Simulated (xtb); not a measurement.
xtb 6.7.1, GFN2-xTB: Hf(Cl)(amdMe)3, 47 atoms. The geometry is a generated start, not checked to be a minimum at this level.

```
Item                      Result
-----------------  -------------
run flags                 --grad
method                  GFN2-xTB
--acc                1 (default)
--etemp (K)        300 (default)
basis functions              119
valence electrons            116
```

Charge 0 and multiplicity 1 are set for this test and not shown to be the ground state.

One run each on 1 thread. Values of broydamp tried: 0.02, 0.05, 0.1, 0.2, 0.4 (default), 0.6, 0.8, 1.

Question: How does the count of SCC iterations change with broydamp, and where is it least?

Answer: Fewest SCC iterations: 0.2 with 19. The count rises to 30 at 0.02. All converge to one solution.

| broydamp | SCC iterations | end |
|---|---|---|
| 0.02 | 30 | same solution |
| 0.05 | 27 | same solution |
| 0.1 | 22 | same solution |
| 0.2 | 19 | same solution |
| 0.4 (default) | 21 | same solution |
| 0.6 | 23 | same solution |
| 0.8 | 25 | same solution |
| 1 | 29 | same solution |
